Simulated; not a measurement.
**Mo3Si, response to strain**

The reference is Mo₃Si in the A15 (Cr3Si type) structure (space group Pm-3n, No. 223; a = 4.9061 Å). Axes: x, y, z lie along the cube axes.

Strains are applied to the cell and any free atomic positions relax; under biaxial strain the out-of-plane vector relaxes too.

Calculations: PBE/PAW, without spin-orbit coupling, earlier PAW set.

Notes on the quantities. pressure: mean of the normal stresses, compression positive; energy relative to the base: free energy F.

```csv
variant,pressure,shortest interatomic distance,energy relative to the base
base,0.0 GPa,4.636 bohr,0 meV/atom
"biaxial strain −0.67 %, plane normal [001], relaxed out of plane",2.4 GPa,4.603 bohr,+2.2 meV/atom
"biaxial strain +0.78 %, plane normal [110], relaxed out of plane",-2.3 GPa,4.639 bohr,+2.5 meV/atom
uniaxial strain ε_yy = −0.14 %,0.3 GPa,4.636 bohr,0.0 meV/atom
```

Without a gap, meshes like the base's 10×10×10 leave anisotropic stresses uncertain by several tenths of a GPa, and small strain energies with them. Whether these cells are dynamically stable was not tested. All final runs are without spin polarisation.
